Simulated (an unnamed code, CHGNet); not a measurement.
For Hf₂Si (I4/mcm, No. 140; start mp-9938), the machine-learned potential CHGNet 0.3.0 (trained on PBE and PBE+U data) gives:

| Property | Result |
|---|---|
| equilibrium lattice constant a | 6.443 Å |
| c axis length | 5.443 Å |
| formation enthalpy | -0.715 eV/atom |

What does PBEsol in the unnamed code (plane waves, PAW) give for the same quantities?


- lattice constant a: 6.511 Å (increases by 1.1 %)
- lattice parameter c: 5.143 Å (drops by 5.5 %)
- formation enthalpy: -0.797 eV/atom (moves by -0.082 eV/atom)

Changes are worked out from the printed values.

Unless a cell is named, each level is at its own relaxed cell (CHGNet 0.3.0 18.83, PBEsol 18.17 Å³/atom).

Levels without +SOC leave out spin–orbit coupling, which shifts energies and cells of such heavy elements.

Caveats: the energies of CHGNet 0.3.0 hold corrections fitted to measured formation enthalpies (CHGNet 0.3.0); the relaxation could not lower the start's symmetry, so the cell can be a saddle point above a distorted one (CHGNet 0.3.0, PBEsol). The unnamed code's density-functional and Hartree–Fock values are scalar-relativistic unless marked +SOC, with PAW data made under PBE.

A start named mp-… is a Materials Project structure, which can be a computed phase never made.

The unnamed code is an electronic-structure program.
